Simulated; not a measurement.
**zincblende SiC (F-43m) under biaxial stress in the (001) plane**

Cell and atoms are relaxed with PBEsol to each stress (compression positive); bands and masses by PBEsol with spin-orbit coupling, rigid bands (plane waves, PAW). Strains are changes of length against the unloaded cell.

Space group F-43m (No. 216); a = 4.357 Å, b = 4.357 Å, c = 4.357 Å, α = 90.00°, β = 90.00°, γ = 90.00°

| atom | site | symmetry | x | y | z |
|---|---|---|---|---|---|
| Si | 4d | -43m | 0.7500 | 0.7500 | 0.7500 |
| C | 4a | -43m | 0.0000 | 0.0000 | 0.0000 |
(The calculation used a cell of 2 atoms; values per cell refer to that cell.)

| stress (GPa) | strain [001] (%) | strain [100] (%) | gap (eV) | mₑ* [001] | mₑ* [100] | mₕ* [001] | mₕ* [100] |
|---|---|---|---|---|---|---|---|
| -2.00 | -0.33 | 0.47 | 1.164 | 0.55 | 0.24 | 0.69 | 0.72 |
| -1.00 | -0.17 | 0.24 | 1.203 | 0.41 | 0.26 | 0.68 | 0.71 |
| 0 | 0 | 0 | 1.239 | 0.30 | 0.30 | 0.70 | 0.70 |
| 1.00 | 0.16 | -0.23 | 1.217 | 0.25 | 0.33 | 0.72 | 0.68 |
| 2.00 | 0.32 | -0.46 | 1.194 | 0.24 | 0.34 | 0.74 | 0.66 |

[001] is the normal of the loaded plane; [010] strains as [100]. Masses are conductivity masses at 300 K in electron masses.

**Question.** From the two loads next to zero, find the biaxial modulus and the ratio of out-of-plane to in-plane strain.

**Answer.** Between -1.00 and 1.00 GPa the strain along [100] changes by -0.47 % and that along [001] by 0.33 %. The modulus is 2.00/0.0047 = 430 GPa and the ratio of the strains 0.70 (PBEsol, atoms relaxed). For a cubic (001) plane the ratio is 2C₁₂/C₁₁ and the modulus C₁₁ + C₁₂ − 2C₁₂²/C₁₁, which gives C₁₁ ≈ 390 GPa and C₁₂ ≈ 135 GPa.

**Question.** How fast does the gap move on either side of zero load?

**Answer.** Under tension, (1.164 − 1.239) eV over -2.00 GPa = 38 meV/GPa, or about -16 eV per unit strain; under compression, (1.194 − 1.239) eV over 2.00 GPa = -23 meV/GPa, or about 9.8 eV per unit strain. The two slopes part by 61 meV/GPa; gaps are resolved to about 0.01 eV, which allows 10 meV/GPa, so they differ, even in sign: the gap has a turning point near zero load.

**Question.** Take the carrier density and the relaxation time as fixed, so that ρ ∝ m*. What gauge factor (Δρ/ρ)/ε follows for current along [100] at the loads next to zero?

**Answer.** electrons at -1.00 GPa: (0.26/0.30 − 1)/0.0024 ≈ -56. These are means over a finite load; the small-strain gauge factor differs, most where the load has already emptied the upper valleys or bands. Carriers and loads whose mass moves by under 12 % aren't resolved and aren't listed. The change of shape, which adds a term of order 1 to 2, and that of the scattering between valleys or bands are left out.

Masses are those of dilute carriers in rigid bands with one relaxation time, without polarons. Third decimals of gaps are kept for the arithmetic. Every relaxation keeps the zincblende phase (space group I-4m2 under this load), so a transition, a distortion that breaks the symmetry or fracture can't show.
